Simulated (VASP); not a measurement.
GaP: shear stress against shear

GaP (zinc blende, F-43m, 20.180 Å³/atom and stress up to 0.24 GPa in the relaxed cell, cube axes along x, y and z) under an engineering shear γ in the xy plane. r2SCAN in VASP (plane waves, PAW), 480 eV, 10×10×10 Γ-centred mesh, Gaussian smearing 0.05 eV; ions are relaxed, or left where forces stay under 0.02 eV/Å, within the symmetry of each cell. Stress is positive for a compressed cell.

Here s stands for strain and y for shear stress.

| strain (%) | shear stress (GPa) |
|---|---|
| 0.00 | 0.00 |
| 0.50 | -0.37 |
| 1.00 | -0.73 |
| 1.50 | -1.10 |
| 3.00 | ? |

Taking a straight line for y over the 4 complete rows: Means: s 0.75000, y -0.550. About the means, the sum of products is -0.91500 and the sum of squares of s is 1.2500; the slope is their ratio. Least squares gives y = -0.001 - 0.7320·s. Residuals (row less fit): 0.001, -0.003, 0.003, -0.001; standard error 0.003 (degrees of freedom: 2). The slope gives the elastic constant C44 = 73.2 ± 0.3 GPa (± standard error of the fit, which holds the terms cut off).

Q: Predict the withheld y at s = 3.00 from the fit, and compare with the calculation.

A: y = -0.001 - 0.7320 × 3.0 = -2.197 GPa. The calculation gives -2.20 GPa, which the fit meets to the printed digits. The row lies outside the fitted rows, so this is an extrapolation. The scatter of the fitted rows lies at the last printed digit.

Rows are the converged runs of the series near zero and its far end, less any whose ions stayed unrelaxed beside relaxed ones; series whose fitted rows scatter by over a few per cent of the range, as at a crossing or softening among them, aren't shown in this form. Most that stay on the fit to the last digits aren't either.
